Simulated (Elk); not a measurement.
Input and output of a self-consistent single point for InSb (F-43m, 2 atoms in the cell) (Elk).

Method: PBE, all-electron FP-LAPW, Elk's shipped species files, APW+lo basis with extra local orbitals in Elk.

The change in words: lattice scaled by 0.98. Reference geometry:
```yaml
crystal:
  lattice:
    - [0.00000, 3.24000, 3.24000]
    - [3.24000, 0.00000, 3.24000]
    - [3.24000, 3.24000, 0.00000]
  atoms:
    - { symbol: In, position: [0.00000, 0.00000, 0.00000] }
    - { symbol: Sb, position: [0.25000, 0.25000, 0.25000] }
```

Reference input (self-consistent single point, DFT, PBE, all-electron FP-LAPW, Elk's shipped species files, APW+lo basis with extra local orbitals): xctype = 20; rgkmax = 7.5; stype = 3; swidth = 0.00183747 Ha; ngridk = 6 6 6; gmaxvr = 16 1/bohr; nxlo = 2; lorbcnd = true; rmtscf = 0.96; lmaxi = 2. This run's input differs from it in these lines:

```diff
@@ -34,5 +34,5 @@
 avec
-    0.0000000000    3.2400000000    3.2400000000
-    3.2400000000    0.0000000000    3.2400000000
-    3.2400000000    3.2400000000    0.0000000000
+    0.0000000000    3.1752000000    3.1752000000
+    3.1752000000    0.0000000000    3.1752000000
+    3.1752000000    3.1752000000    0.0000000000
```

Log, with long lists cut:

```
│ Self-consistent loop started │
│ Loop number : 1 │
 total energy                :     -12374.2156078
│ Loop number : 2 │
 total energy                :     -12374.1901837
RMS change in Kohn-Sham potential (target) :   0.1111736701     (  0.1000000000E-05)
Absolute change in total energy (target)   :   0.2542409975E-01 (  0.1000000000E-03)
│ Loop number : 3 │
 total energy                :     -12373.9787608
RMS change in Kohn-Sham potential (target) :   0.1076768725     (  0.1000000000E-05)
Absolute change in total energy (target)   :   0.2177789320     (  0.1000000000E-03)
│ Loop number : 4 │
   [... lines left out ...]
Absolute change in total energy (target)   :   0.4873890575E-03 (  0.1000000000E-03)
│ Loop number : 14 │
 total energy                :     -12367.0826657
RMS change in Kohn-Sham potential (target) :   0.1323027148E-06 (  0.1000000000E-05)
Absolute change in total energy (target)   :   0.1236616281E-03 (  0.1000000000E-03)
│ Loop number : 15 │
 total energy                :     -12367.0826673
RMS change in Kohn-Sham potential (target) :   0.1900973240E-07 (  0.1000000000E-05)
Absolute change in total energy (target)   :   0.2933606447E-04 (  0.1000000000E-03)
Convergence targets achieved

│ Loop number : 16 │

Energies :
 Fermi                       :     0.186212295404
 total energy                :     -12367.0826689

Density of states at Fermi energy :    2.630382563
 (states/Hartree/unit cell)

Estimated indirect band gap :   0.5061166903E-02
 from k-point      1 to k-point      1
Estimated direct band gap   :   0.5061166903E-02
 at k-point      1

Charges :
 core                        :    66.00000000
 valence                     :    34.00000000
 interstitial                :    3.913242536
 muffin-tins (core leakage)
  species :    1 (In)
   atom    1                 :    47.22821199     (  0.2377643682E-03)
  species :    2 (Sb)
   atom    1                 :    48.85854547     (  0.1380678684E-02)
 total in muffin-tins        :    96.08675746
 total calculated charge     :    99.99647027
 total charge                :    100.0000000
 error                       :   0.3529730576E-02

│ Self-consistent loop stopped │
```

The run converged in 16 iterations. The count includes the last loop, which Elk runs after its targets are met. Against the reference run the free energy goes up by 59.9 meV/atom.

The starting cell has typed, rounded lattice constants, without a prior relaxation at this level. For this run, on top of that: lattice scaled by 0.98. Spin-orbit coupling is off. Values depend on the basis (sphere radii, cutoffs, local orbitals), which need not be converged. The run gives no clean gap (levels at the Fermi energy touch, overlap or are partly filled at this smearing), which alone does not show that the compound is a metal. The log's line on a gap gives a spacing of levels on this mesh, which the program prints for metals too.
